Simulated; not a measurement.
Consider HgS (space group P3_221, No. 154; a = 4.268 Å, c = 9.642 Å; made of chains).

Calculations: r2SCAN (plane waves to 500 eV, PAW, scalar-relativistic without spin-orbit coupling).

Base values:

The smallest direct gap is 1.96 eV, the volume per atom is 25.35 Å³ and the width of the top valence band comes out as 0.77 eV.

One thing is altered: full substitution S → O; the structure is relaxed again.

Problem. What does the calculation give for the smallest direct gap after the change?

Solution. The smallest direct gap drops by 0.094 eV to 1.86 eV.

Problem. How does this affect the volume per atom?

Solution. The volume per atom falls by 8.56 Å³ to 16.79 Å³.

Problem. Estimate the effect on the width of the top valence band.

Solution. The width of the top valence band drops by 0.20 eV to 0.57 eV.

Spin-orbit coupling, missing from the scalar runs, can matter with Hg. Whether these cells are dynamically stable was not tested. For HgO in this form, whether it has been made was not checked. No dispersion term is included, though the crystal is made of layers, chains or molecules, so its spacings can come out too wide.

The program is a first-principles code.
